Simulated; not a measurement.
The reference is CsPbCl$_{3}$ in the cubic perovskite structure (space group Pm-3m, No. 221; a = 5.7356 Å). Axes: x, y, z lie along the cube axes.

Method: PBE (PAW, spin-orbit coupling left out).

It is then changed as follows: the cell is scaled by 1.0060 in all directions; the atoms relax in the strained cell.

Question: Predict the stress tensor and what it implies for the stiffness.

Answer: Stress of the strained cell less that of the base (GPa, compression positive):
```
  -0.38    0.00    0.00
   0.00   -0.38    0.00
   0.00    0.00   -0.38
```

Then B = −ΔP/(ΔV/V₀) with ΔV/V₀ = 0.0181 gives secant stiffness values (nonlinear terms included at this strain): B ≈ 21 GPa.

Stability against distortions was not tested. Many cubic perovskites are stable only at high temperature; tilts and polar distortions were not tested. This is not the structure that CsPbCl3 has at room temperature and ambient pressure.
